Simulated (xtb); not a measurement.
xtb 6.7.1, GFN2-xTB: Ta(OMe)2(NMe2)3 (C[O][Ta]([O]C)([N](C)C)([N](C)C)[N](C)C), 38 atoms. The geometry is a generated start, not checked to be a minimum at this level.

```yaml
method: GFN2-xTB
"--acc": 1 (default)
"--etemp (K)": 300 (default)
detailed input (--input): "none: ANC optimiser, Lindh (1995) Hessian, microcycle=20, maxdispl=1.0, hlow=0.01 (default)"
basis_functions: 86
valence_electrons: 88
```

Charge 0 and multiplicity 1 are set for this test and not shown to be the ground state.

The structure is relaxed from this start with --opt LEVEL for the levels crude, sloppy, loose, lax, normal, tight, vtight, extreme, once each. Up to the end of the extreme run atoms move by at most 0.92 Å along an axis.

Task: Choose the cheapest level whose final energy lies within 1 meV of that of extreme.

Result: normal: 37 cycles against 58, ending 0.21 meV above.

| level | cycles | energy above the extreme run (meV) | gradient norm (eV/Å) |
|---|---|---|---|
| crude | 1 | 81 | 0.18 |
| sloppy | 1 | 81 | 0.18 |
| loose | 1 | 81 | 0.18 |
| lax | 31 | 1.5 | 0.076 |
| normal | 37 | 0.21 | 0.039 |
| tight | 41 | 0.100 | 0.017 |
| vtight | 51 | 0.010 | 0.0034 |
| extreme | 58 | — | 0.0015 |
